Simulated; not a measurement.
A structure of (Al,Mg,Ti)N alloy cell Al14MgTiN16 (wurtzite start) off equilibrium:

```yaml
crystal:
  lattice:
    - [1.57612, -8.19126, -5.04299]
    - [-1.57567, 8.19178, -5.04368]
    - [7.88106, 2.73060, 5.04285]
  atoms:
    - { symbol: Al, position: [0.58567, 0.25383, 0.33322] }
    - { symbol: Al, position: [0.33111, 0.37253, 0.20506] }
    - { symbol: Al, position: [0.83196, 0.87400, 0.20958] }
    - { symbol: Al, position: [0.33196, 0.87400, 0.70958] }
    - { symbol: Al, position: [0.58115, 0.49561, 0.58284] }
    - { symbol: Al, position: [0.08568, 0.00196, 0.58213] }
    - { symbol: Al, position: [0.33142, 0.62390, 0.46094] }
    - { symbol: Al, position: [0.83759, 0.12653, 0.46003] }
    - { symbol: Al, position: [0.08064, 0.75009, 0.33403] }
    - { symbol: Al, position: [0.58568, 0.00196, 0.08213] }
    - { symbol: Al, position: [0.33759, 0.12653, 0.96003] }
    - { symbol: Al, position: [0.58064, 0.75009, 0.83403] }
    - { symbol: Al, position: [0.08567, 0.25383, 0.83322] }
    - { symbol: Al, position: [0.83111, 0.37253, 0.70506] }
    - { symbol: Al, position: [0.08115, 0.49561, 0.08284] }
    - { symbol: Al, position: [0.83142, 0.62390, 0.96094] }
    - { symbol: Al, position: [0.16452, 0.00098, 0.16607] }
    - { symbol: Al, position: [0.92065, 0.12805, 0.04558] }
    - { symbol: Al, position: [0.41728, 0.62213, 0.03959] }
    - { symbol: Al, position: [0.91728, 0.62213, 0.53959] }
    - { symbol: Mg, position: [0.16699, 0.25135, 0.41615] }
    - { symbol: Al, position: [0.66534, 0.74660, 0.41376] }
    - { symbol: Al, position: [0.91928, 0.37727, 0.29378] }
    - { symbol: Ti, position: [0.41906, 0.87744, 0.29189] }
    - { symbol: Al, position: [0.66569, 0.50120, 0.16544] }
    - { symbol: Al, position: [0.16534, 0.74660, 0.91376] }
    - { symbol: Ti, position: [0.91906, 0.87744, 0.79189] }
    - { symbol: Al, position: [0.16569, 0.50120, 0.66544] }
    - { symbol: Al, position: [0.66452, 0.00098, 0.66607] }
    - { symbol: Al, position: [0.42065, 0.12805, 0.54558] }
    - { symbol: Mg, position: [0.66699, 0.25135, 0.91615] }
    - { symbol: Al, position: [0.41928, 0.37727, 0.79378] }
    - { symbol: N, position: [0.39263, 0.06200, 0.33186] }
    - { symbol: N, position: [0.14339, 0.17975, 0.19291] }
    - { symbol: N, position: [0.64065, 0.68421, 0.20819] }
    - { symbol: N, position: [0.14065, 0.68421, 0.70819] }
    - { symbol: N, position: [0.40841, 0.31357, 0.59583] }
    - { symbol: N, position: [0.89296, 0.80773, 0.58179] }
    - { symbol: N, position: [0.14189, 0.44913, 0.46331] }
    - { symbol: N, position: [0.64457, 0.93254, 0.45929] }
    - { symbol: N, position: [0.89136, 0.56129, 0.33245] }
    - { symbol: N, position: [0.39296, 0.80773, 0.08179] }
    - { symbol: N, position: [0.14457, 0.93254, 0.95929] }
    - { symbol: N, position: [0.39136, 0.56129, 0.83245] }
    - { symbol: N, position: [0.89263, 0.06200, 0.83186] }
    - { symbol: N, position: [0.64339, 0.17975, 0.69291] }
    - { symbol: N, position: [0.90841, 0.31357, 0.09583] }
    - { symbol: N, position: [0.64189, 0.44913, 0.96331] }
    - { symbol: N, position: [0.47793, 0.31036, 0.16687] }
    - { symbol: N, position: [0.22777, 0.43693, 0.04036] }
    - { symbol: N, position: [0.72692, 0.93393, 0.04137] }
    - { symbol: N, position: [0.22692, 0.93393, 0.54137] }
    - { symbol: N, position: [0.47525, 0.55913, 0.41643] }
    - { symbol: N, position: [0.96149, 0.04402, 0.41663] }
    - { symbol: N, position: [0.22744, 0.68721, 0.29189] }
    - { symbol: N, position: [0.72471, 0.18315, 0.29276] }
    - { symbol: N, position: [0.97860, 0.81161, 0.16798] }
    - { symbol: N, position: [0.46149, 0.04402, 0.91663] }
    - { symbol: N, position: [0.22471, 0.18315, 0.79276] }
    - { symbol: N, position: [0.47860, 0.81161, 0.66798] }
    - { symbol: N, position: [0.97793, 0.31036, 0.66687] }
    - { symbol: N, position: [0.72777, 0.43693, 0.54036] }
    - { symbol: N, position: [0.97525, 0.55913, 0.91643] }
    - { symbol: N, position: [0.72744, 0.68721, 0.79189] }
```

Level of theory: PBE (plane waves to 420 eV, PAW). Scalar-relativistic, without spin–orbit coupling; the runs are not spin-polarised. Its k-point mesh 3×3×3, Fermi–Dirac width 0.01 eV.

Q: What forces act on the atoms (eV/Å, in the order given), and what is the pressure?

A: 
| atom | Fx | Fy | Fz |
|---|---|---|---|
| Al1 | 0.003 | -0.044 | -0.194 |
| Al2 | 0.106 | 0.010 | -0.172 |
| Al3 | -0.030 | -0.083 | -0.079 |
| Al4 | -0.030 | -0.083 | -0.079 |
| Al5 | -0.243 | -0.028 | -0.200 |
| Al6 | 0.044 | 0.029 | -0.133 |
| Al7 | 0.185 | -0.168 | -0.165 |
| Al8 | -0.081 | 0.057 | -0.107 |
| Al9 | -0.031 | 0.164 | -0.137 |
| Al10 | 0.044 | 0.029 | -0.133 |
| Al11 | -0.081 | 0.057 | -0.107 |
| Al12 | -0.031 | 0.164 | -0.137 |
| Al13 | 0.003 | -0.044 | -0.194 |
| Al14 | 0.106 | 0.010 | -0.172 |
| Al15 | -0.243 | -0.028 | -0.200 |
| Al16 | 0.185 | -0.168 | -0.165 |
| Al17 | 0.017 | 0.021 | 0.055 |
| Al18 | 0.092 | 0.058 | 0.066 |
| Al19 | 0.054 | -0.038 | -0.035 |
| Al20 | 0.054 | -0.038 | -0.035 |
| Mg21 | -0.021 | -0.032 | -0.070 |
| Al22 | -0.076 | -0.017 | -0.047 |
| Al23 | -0.028 | 0.027 | -0.016 |
| Ti24 | 0.056 | 0.007 | -0.210 |
| Al25 | 0.068 | 0.086 | -0.043 |
| Al26 | -0.076 | -0.017 | -0.047 |
| Ti27 | 0.056 | 0.007 | -0.210 |
| Al28 | 0.068 | 0.086 | -0.043 |
| Al29 | 0.017 | 0.021 | 0.055 |
| Al30 | 0.092 | 0.058 | 0.066 |
| Mg31 | -0.021 | -0.032 | -0.070 |
| Al32 | -0.028 | 0.027 | -0.016 |
| N33 | -0.073 | 0.063 | 0.119 |
| N34 | 0.061 | 0.066 | 0.189 |
| N35 | -0.051 | -0.034 | 0.176 |
| N36 | -0.051 | -0.034 | 0.176 |
| N37 | -0.008 | 0.047 | 0.134 |
| N38 | 0.053 | -0.089 | 0.182 |
| N39 | -0.017 | -0.070 | 0.139 |
| N40 | -0.017 | 0.038 | 0.186 |
| N41 | -0.079 | -0.107 | 0.108 |
| N42 | 0.053 | -0.089 | 0.182 |
| N43 | -0.017 | 0.038 | 0.186 |
| N44 | -0.079 | -0.107 | 0.108 |
| N45 | -0.073 | 0.063 | 0.119 |
| N46 | 0.061 | 0.066 | 0.189 |
| N47 | -0.008 | 0.047 | 0.134 |
| N48 | -0.017 | -0.070 | 0.139 |
| N49 | -0.037 | 0.007 | 0.057 |
| N50 | 0.011 | -0.002 | 0.138 |
| N51 | 0.037 | 0.044 | 0.043 |
| N52 | 0.037 | 0.044 | 0.043 |
| N53 | 0.038 | -0.012 | 0.163 |
| N54 | 0.035 | 0.029 | -0.254 |
| N55 | -0.024 | 0.015 | -0.074 |
| N56 | -0.009 | -0.074 | 0.070 |
| N57 | -0.036 | 0.029 | 0.112 |
| N58 | 0.035 | 0.029 | -0.254 |
| N59 | -0.009 | -0.074 | 0.070 |
| N60 | -0.036 | 0.029 | 0.112 |
| N61 | -0.037 | 0.007 | 0.057 |
| N62 | 0.011 | -0.002 | 0.138 |
| N63 | 0.038 | -0.012 | 0.163 |
| N64 | -0.024 | 0.015 | -0.074 |

Pressure: 0.64 GPa.
